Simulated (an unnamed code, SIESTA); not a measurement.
# Ti3In (P1, 4 atoms in the cell) computed with different codes at matched settings

Self-consistent single point, at a second geometry (atoms moved at random). First geometry:

```
CELL_PARAMETERS angstrom
      0.00000     3.32106     3.32106
      3.32106     0.00000     3.32106
      3.32106     3.32106     0.00000
ATOMIC_POSITIONS crystal
  Ti 0.75000 0.75000 0.75000
  Ti 0.25000 0.25000 0.25000
  Ti 0.00000 0.00000 0.00000
  In 0.50000 0.50000 0.50000
```
Moments meant for the start (each program seeds them in its own way; μB, in the order of the atoms Ti Ti Ti In): 0.0 0.0 1.0 0.0.

Second geometry:
```xyz
4
Lattice="0.0000 3.3211 3.3211 3.3211 0.0000 3.3211 3.3211 3.3211 0.0000" Properties=species:S:1:pos:R:3 pbc="T T T"
Ti     5.0254     4.9617     4.9807
Ti     1.6694     1.6276     1.6526
Ti    -0.0114     0.0272    -0.0072
In     3.2797     3.3467     3.3371
```
Moments meant for the start (each program seeds them in its own way; μB, in the order of the atoms Ti Ti Ti In): 0.0 0.0 1.0 0.0.

Shared settings, as the unnamed code writes them: kpoints.mp_grid.grid = 8 8 8; scf.occupations.method = fermi_dirac; scf.occupations.width = 0.1 eV. Potentials and cutoffs stand in the table.

```tsv
code	model	ΔF from the first geometry (meV/atom)	pressure (GPa)	largest force (eV/Å)	size of the net moment (μB/atom)	cutoff
unnamed code	PBEsol, PAW files made with PBE	9.5	-4.37	0.663	0.43	default
SIESTA	GGA PBEsol, numerical atomic orbitals DZP, PseudoDojo PBEsol standard norm-conserving potentials (rewritten from UPF to PSML)	10.1	-5.65	0.717	0.45	grid 400 Ry
```

Size of the force on each atom (eV/Å): Sizes of forces hide their directions.

| code | Ti1 | Ti2 | Ti3 | In4 |
|---|---|---|---|---|
| unnamed code | 0.463 | 0.422 | 0.221 | 0.663 |
| SIESTA | 0.482 | 0.450 | 0.215 | 0.717 |

On the unnamed code's run: the three Ti atoms end with parallel moments of unequal size (0.22, 0.22 and 0.88 μB). Antiparallel orders are possible too and aren't compared here.

The spread over the programs that give each value: ΔF from the first geometry within 0.6 meV/atom; pressure within 1.28 GPa; largest force within 0.054 eV/Å; size of the net moment within 0.02 μB/atom.

SIESTA uses small atom-centred bases, whose incompleteness enters pressures, forces and empty levels differently from a plane-wave cutoff. The unnamed code's pressure is given at a fixed set of plane waves, as the other plane-wave codes print theirs.

The starting cell comes from a database of computed structures (which also holds hypothetical and non-ambient phases and stackings), without a prior relaxation at this level. For this run, on top of that: atoms moved at random.

Keys are those of the unnamed code.
